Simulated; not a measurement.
Consider ZrN in the rock salt structure (space group Fm-3m, No. 225; a = 4.586 Å; relaxed with 0.1 eV smearing). Axes: x, y, z lie along the cube axes.

Level of theory: r2SCAN, PAW, cutoff 500 eV, no SOC.

Base values:

- Volume per atom = 12.06 Å³

It is then changed as follows: tensile biaxial strain of 1.87 % in the plane normal to [001], as in epitaxy on a mismatched substrate; the out-of-plane cell vector and the atoms relax.

**Question.** How does this affect the energy relative to the base and volume per atom?

**Answer.** The energy grows by 15 meV/atom; the volume per atom increases by 0.36 Å³ to 12.42 Å³.

Whether these cells are dynamically stable was not tested. All final runs are without spin polarisation. An odd electron count without spin: ZrN.
